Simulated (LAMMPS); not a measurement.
MD from the crystal across the composition of HfO2 (fluorite) with a share x of Hf sites Yb and one O vacancy for every two Yb, which balances the charge; each row has its own temperature.

All values are model results, not measurements: classical MD, Buckingham potential of Lewis and Catlow, J. Phys. C 18, 1149 (1985), first set, used with rigid ions (no shells), PPPM sums, short-range terms cut at 10 Å, modified for these runs by an r^-4 repulsive force inside the short-range force's maximum, run in LAMMPS.

```tsv
x	volume	state	enthalpy	T (K)
0.08	11.611 ± 0.001 Å³/atom	crystal in place, with slow hops of O within 100 ps	-35.920 ± 0.001 eV/atom	1500
0.16	11.978 ± 0.002 Å³/atom	crystal in place, with slow hops of O within 100 ps	-35.130 ± 0.001 eV/atom	2000
0.3	12.409 ± 0.001 Å³/atom	crystal in place, with slow hops of O within 100 ps	-33.9172 ± 0.0007 eV/atom	2000
```

Caution: the potential ionic pair potential lewis1985a is fitted to static crystal properties with a polarisable anion, which is rigid here.

Caution: the random arrangement on this lattice is imposed, and need not be a phase that exists in equilibrium.

States go by the mean squared displacement: a species diffuses where it passes 1.5 Å², still rises and gives D over 1e-6 cm²/s; a crystal has left its structure where atoms lie 0.35 Å off their sites on average or a cubic box changes its shape by 3 %, or the axial ratios of another lie 8 % off the starting cell's, which the potential's own relaxation can also do.

Enthalpies count from separated ions at rest, not from atoms or elements, and include the kinetic energy. Errors shown are sampling errors alone.
